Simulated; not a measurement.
The starting structures come from a database of crystals and need not be the phases stable at ambient conditions.

 Where the default PAW files enter, the runs use the earlier of the program's two default sets.

By LDA and PBEsol, the system below comes out a metal.

```
Fe2Si
1.0
    2.69497     0.00000     0.00000
    0.00000     2.69497     0.00000
    1.34749    -1.34749     4.45257
Fe Si
2 1
Direct
  0.66037   0.33963   0.67926
  0.33963   0.66037   0.32074
  0.00000   0.00000   0.00000
```

Space group of this cell: I4/mmm. The cell is taken as given; by PBEsol its mean pressure is -8.6 GPa.

Signs of the converged moments (0: under 0.4 μB), in the order of the atoms: + + 0.

The current runs along the normal of the first two printed vectors, the (001) plane. All runs by the program, plane waves and PAW, without spin-orbit coupling; the base is PBEsol.

```csv
run,mean pressure (GPa),"G/A, both spins (10¹⁵ S/m²)"
base,-8.6,0.64
all lengths scaled by 0.98,6.3,0.69
all lengths scaled by 1.02,-19.2,0.69
lda in place of pbesol,-15.5,(withheld)
"lengths across the current scaled by 0.98, ions clamped",1.0,0.65
"lengths across the current scaled by 1.02, ions clamped",-15.8,0.72
"lengths along the current scaled by 0.97, ions clamped",-1.6,(withheld)
"lengths along the current scaled by 1.03, ions clamped",-14.3,0.65
```

Question: Complete the blanks.

Answer: 
- lda in place of pbesol, G/A, both spins (10¹⁵ S/m²): 0.66
- lengths along the current scaled by 0.97, ions clamped, G/A, both spins (10¹⁵ S/m²): 0.70
